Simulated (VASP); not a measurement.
AgI: band gap against strain

AgI (wurtzite, P6_3mc, 33.441 Å³/atom and stress up to 0.14 GPa in the relaxed cell, c along z) under an equal strain ε along x and y, with z held. PBEsol in VASP (plane waves, PAW), 480 eV, 12×12×4 Γ-centred mesh, Gaussian smearing 0.05 eV; ions are relaxed, or left where forces stay under 0.02 eV/Å, within the symmetry of each cell. Gaps are the smallest on the run's k-mesh, which can miss an edge that lies off it, without spin-orbit coupling; in all rows the valence edge lies at Γ and the conduction edge at Γ.

Here s stands for strain and Eg for gap.

| strain (%) | gap (eV) |
|---|---|
| 0.00 | 1.235 |
| 0.50 | 1.238 |
| 1.00 | 1.241 |
| 1.50 | 1.245 |
| 3.00 | ? |

Fit Eg of the 4 rows that show it with a straight line. Means: s 0.75000, Eg 1.2397. About the means, the sum of products is 0.0082500 and the sum of squares of s is 1.2500; the slope is their ratio. Least squares gives Eg = 1.2348 + 0.00660·s. Residuals (row less fit): 0.0002, -0.0001, -0.0004, 0.0003; standard error 0.0004 (degrees of freedom: 2). Over these rows the gap moves by 0.66 ± 0.03 eV per unit strain.

Problem. What does the fit predict for Eg at s = 3.00, and how far is the calculated value from it?

Solution. Eg = 1.2348 + 0.00660 × 3.0 = 1.2546 eV. The calculation gives 1.255 eV, which the fit meets to the printed digits. The row lies outside the fitted rows, so this is an extrapolation. The scatter of the fitted rows lies at the last printed digit.

Spin-orbit coupling is left out, which can shift this property for AgI. Rows are the converged runs of the series near zero and its far end, less any whose ions stayed unrelaxed beside relaxed ones; series whose fitted rows scatter by over a few per cent of the range, as at a crossing or softening among them, aren't shown in this form. Most that stay on the fit to the last digits aren't either.
